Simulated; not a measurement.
Consider Sn-vacancy pair (Sn on one host In site, one O site vacant) in bixbyite In2O3, charge state +3. Calculation: PBE, PAW (plane waves to 420 eV).

80-site cell at the relaxed PBE lattice, a 2×2×2 k-point mesh shifted by half a step, smearing 0.01 eV, spin-restricted, no finite-size correction. Energies are static. The charge state is imposed; whether it is stable for some Fermi level was not computed. Forms of the defect that were not tried may lie lower. The start lies 0.31 eV above the lowest site run (PBE).

The step: a nearby O atom hops onto the vacant site (Sn-vacancy distance between ideal sites 2.16 → 2.25 Å); the atom moves 2.24 Å along (0.00, 0.04, 0.21) of the unit cell; the moving atom starts with neighbours In at 2.21, In at 2.32, In at 2.41; Sn at 2.08 Å and ends with In at 2.22, In at 2.41, In at 2.45; Sn at 2.05 Å.

Question: Predict the migration barrier of this step from PBE, PAW.

Answer: 0.53 eV forward and 0.60 eV backward. At the saddle the moving atom has neighbours In at 2.07; Sn at 1.96 Å. The saddle point's order was not checked.
